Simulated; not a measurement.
Levels about the gap of amorphous silicon nitride (Si₄₈N₆₄) (112 atoms in a cell of 1359 Å³, 2.74 g/cm³; zone centre alone, so wide bands show as single levels with stretches between that a denser mesh fills), at the geometry that PBE relaxed, where it gives 0.0 GPa on a denser mesh. The participation number counts the atoms over which a state spreads; weights are charges in smoothed Voronoi cells. The levels come from a single point, so bond lengths are those of that geometry. Method of the levels: PBE, scalar-relativistic without spin-orbit coupling. Sampling: the zone centre alone; Fermi-Dirac width 0.02 eV; no spin polarisation. At PBE the levels at both edges of the gap are localised (band-tail or defect states).

It comes from a melt-quench run on a machine-learned potential (CHGNet), relaxed afterwards by DFT. N atoms were pushed apart under 1.9 Å during the dynamics, to hinder bonds among them. The hot cell started wider than the set density and was brought back towards it in steps. It is the lowest in DFT energy of 2 quenches. It is a model cell: composition and starting density were chosen by hand, and all elements were melted together. No dispersion term was used. Its density started from a set value of 2.73 and ended at 2.74 g/cm³. The simulated quench (nominally 600 K/ps over its main leg) is rapid and tends to freeze in more defects than a deposited or slowly cooled glass has. Values belong to this one cell and scatter from quench to quench. The volume was free in the relaxation, at fixed shape. Stress components on the final sampling reach 1.0 GPa.

```json
[
 {"E - E(highest filled), eV": "-1.22", "filling": "filled", "participation number": "13.8", "largest on": "N, 2 neighbours", "weight N": "0.88", "weight Si": "0.12"},
 {"E - E(highest filled), eV": "-1.22", "filling": "filled", "participation number": "21.0", "largest on": "N, 3 neighbours", "weight N": "0.89", "weight Si": "0.11"},
 {"E - E(highest filled), eV": "-1.18", "filling": "filled", "participation number": "19.0", "largest on": "N, 3 neighbours", "weight N": "0.89", "weight Si": "0.11"},
 {"E - E(highest filled), eV": "-0.93", "filling": "filled", "participation number": "11.0", "largest on": "N, 2 neighbours", "weight N": "0.88", "weight Si": "0.12"},
 {"E - E(highest filled), eV": "-0.85", "filling": "filled", "participation number": "5.2", "largest on": "N, 2 neighbours", "weight N": "0.88", "weight Si": "0.12"},
 {"E - E(highest filled), eV": "-0.43", "filling": "filled", "participation number": "5.8", "largest on": "N, 2 neighbours", "weight N": "0.88", "weight Si": "0.12"},
 {"E - E(highest filled), eV": "0.00", "filling": "filled", "participation number": "5.5", "largest on": "N, 2 neighbours", "weight N": "0.89", "weight Si": "0.11"},
 {"E - E(highest filled), eV": "1.26", "filling": "empty", "participation number": "6.7", "largest on": "Si, 3 neighbours", "weight N": "0.41", "weight Si": "0.59"},
 {"E - E(highest filled), eV": "1.36", "filling": "empty", "participation number": "18.6", "largest on": "Si, 3 neighbours", "weight N": "0.47", "weight Si": "0.53"},
 {"E - E(highest filled), eV": "1.88", "filling": "empty", "participation number": "15.2", "largest on": "Si, 4 neighbours", "weight N": "0.42", "weight Si": "0.58"},
 {"E - E(highest filled), eV": "2.05", "filling": "empty", "participation number": "19.7", "largest on": "Si, 3 neighbours", "weight N": "0.45", "weight Si": "0.55"},
 {"E - E(highest filled), eV": "2.16", "filling": "empty", "participation number": "16.1", "largest on": "Si, 3 neighbours", "weight N": "0.44", "weight Si": "0.56"},
 {"E - E(highest filled), eV": "2.28", "filling": "empty", "participation number": "41.8", "largest on": "Si, 3 neighbours", "weight N": "0.46", "weight Si": "0.54"},
 {"E - E(highest filled), eV": "2.42", "filling": "empty", "participation number": "22.9", "largest on": "Si, 3 neighbours", "weight N": "0.44", "weight Si": "0.56"}
]
```

Most localised among these is the filled level at -0.85 eV, on a N atom, which has 2 neighbours (Si 1.66 Å, Si 1.67 Å).
